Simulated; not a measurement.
PBE against r2SCAN: InCuS2

Start from InCuS2 in the chalcopyrite structure (space group I-42d, No. 122; a = 5.5770 Å, c = 11.2344 Å).

(Cell as relaxed with PBE.)

Levels (PAW): PBE (420 eV, no SOC); r2SCAN (500 eV, scalar-relativistic without spin-orbit coupling).

Each level relaxes its own structure.

```csv
quantity,PBE,r2SCAN
volume per atom,21.84 Å³,21.21 Å³
lattice parameter a,5.577 Å,5.522 Å
lattice parameter c,11.234 Å,11.130 Å
band gap,zero,0.36 eV
```

PBE's volume per atom lies 0.63 Å³ above r2SCAN's (3.0 %); PBE's lattice parameter a lies 0.055 Å above r2SCAN's (1.0 %); PBE's lattice parameter c lies 0.104 Å above r2SCAN's (0.9 %); they disagree on the band gap. Neither level is exact; r2SCAN is the comparison here, not a measurement.

Stability against distortions was not tested. The final runs are not spin-polarised. Gaps under 0.05 eV, about the width of the smearing, are given as zero. A zero or small gap of InCuS2 can be the functional's error rather than a property of the material.
